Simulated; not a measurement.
**How the smallest direct gap on the k points sampled of rutile MgH2 moves with the method**

No measured value is used here.

```json
[
 {"level (code)": "LDA", "value (eV)": "___"},
 {"level (code)": "BLYP", "value (eV)": "4.85"},
 {"level (code)": "PBE", "value (eV)": "4.56"},
 {"level (code)": "PBEsol", "value (eV)": "4.36"},
 {"level (code)": "RPBE", "value (eV)": "4.73"},
 {"level (code)": "r²SCAN", "value (eV)": "5.21"},
 {"level (code)": "HSE06", "value (eV)": "5.73"},
 {"level (code)": "PBE0", "value (eV)": "6.47"},
 {"level (code)": "r²SCAN0", "value (eV)": "___"},
 {"level (code)": "Hartree–Fock", "value (eV)": "___"},
 {"level (code)": "G0W0@PBE", "value (eV)": "6.72 ± 0.0006"}
]
```

Problem. Complete the blanks.

Solution. 
- LDA, value (eV): 4.23
- r²SCAN0, value (eV): 6.90
- Hartree–Fock, value (eV): 13.06

Computed values are for a static lattice.  A ± on a computed value is a rough bar: the spread of its extrapolation, a floor set from checks against published values, or a statistical error. Values are at the measured cell. Cutoffs and k meshes differ between the levels. The program's density-functional and Hartree–Fock values are scalar-relativistic unless marked +SOC, with PAW data made under PBE.
